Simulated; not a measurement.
# Ca: strain along the normal

Ca (fcc, Fm-3m, 42.198 Å³/atom and stress up to 0.01 GPa in the relaxed cell) under an equal strain ε in the (111) plane with the normal axis free, as in a coherent film. PBE in a plane-wave DFT program (PAW, default set), 420 eV, 21×21×21 Γ-centred mesh, Fermi-Dirac smearing 0.10 eV.

Here s stands for strain and y for normal strain.

| strain (%) | normal strain (%) |
|---|---|
| -1.25 | 0.45 |
| -0.83 | 0.31 |
| -0.42 | 0.19 |
| 0.00 | 0.00 |
| 0.42 | -0.13 |
| 0.83 | -0.29 |
| 1.25 | -0.45 |
| 2.50 | ? |

Taking a straight line for y over the 7 complete rows: Means: s 0, y 0.011. About the means, the sum of products is -1.7574 and the sum of squares of s is 4.8556; the slope is their ratio. Least squares gives y = 0.011 - 0.3619·s. Residuals (row less fit): -0.013, -0.001, 0.027, -0.011, 0.011, -0.001, -0.009; standard error 0.016 (degrees of freedom: 5). The slope, about -0.36, is the elastic response of the normal axis.

Problem. Estimate the missing y (s = 2.50); what did the run itself give?

Solution. y = 0.011 - 0.3619 × 2.50 = -0.894%. The calculation gives -0.95%, 0.056% below the prediction (4.0 % of the range of y in the table). The row lies outside the fitted rows, so this is an extrapolation. From the scatter of the fitted rows alone, a prediction at this place has a standard error of 0.024%, so the miss is 2.3 times that.

A polynomial of degree 2 through the 12 other runs of the series gives -0.96 there, so most of the miss is curvature that the fit leaves out. In a metal these values are sensitive to mesh and smearing; energies are taken to zero smearing, stresses follow the free energy. Rows are the converged runs of the series near zero and its far end; series whose fitted rows scatter by over a few per cent of the range, as at a crossing or softening among them, aren't shown in this form, nor equations of state whose B0' disagrees with the runs' pressures. Most that stay on the fit to the last digits aren't either.
